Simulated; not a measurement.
The parent structure is TlBr in the CsCl type structure (space group Pm-3m, No. 221).

```
TlBr
1.0
    3.91453     0.00000     0.00000
    0.00000     3.91453     0.00000
    0.00000     0.00000     3.91453
Tl Br
1 1
Direct
  0.00000   0.00000   0.00000
  0.50000   0.50000   0.50000
```

Cartesian axes are those of the cell as printed.

Level of theory: PBEsol (PAW; 420 eV plane waves; spin-orbit coupling left out).

Before the change:

| Quantity | Result |
|---|---|
| Hole mass | 0.20 mₑ along k, 0.43 mₑ across (at X) |
| Electron mass | 0.14 mₑ along k, 0.20 mₑ across (at X) |

It is then changed as follows: the cell is compressed by 0.50 % along z with no lateral relaxation, atoms relaxed at fixed cell.

Task: Predict the new hole mass.

Result: The hole mass becomes 0.19 mₑ along k, 0.43 mₑ across (at X) (base: 0.20 mₑ along k, 0.43 mₑ across (at X)).

Task: How does this affect the electron mass?

Result: The electron mass becomes 0.13 mₑ along k, 0.20 mₑ across (at X) (base: 0.14 mₑ along k, 0.20 mₑ across (at X)).

Spin-orbit coupling, missing from the scalar runs, can matter with Tl. The levels and masses belong to the bands next to the band gap. The cells carry an imposed strain or load. Effective masses come from finite differences of ±0.01 Å⁻¹. Along k means along the line from Γ to the band edge. No phonon test of stability was made.
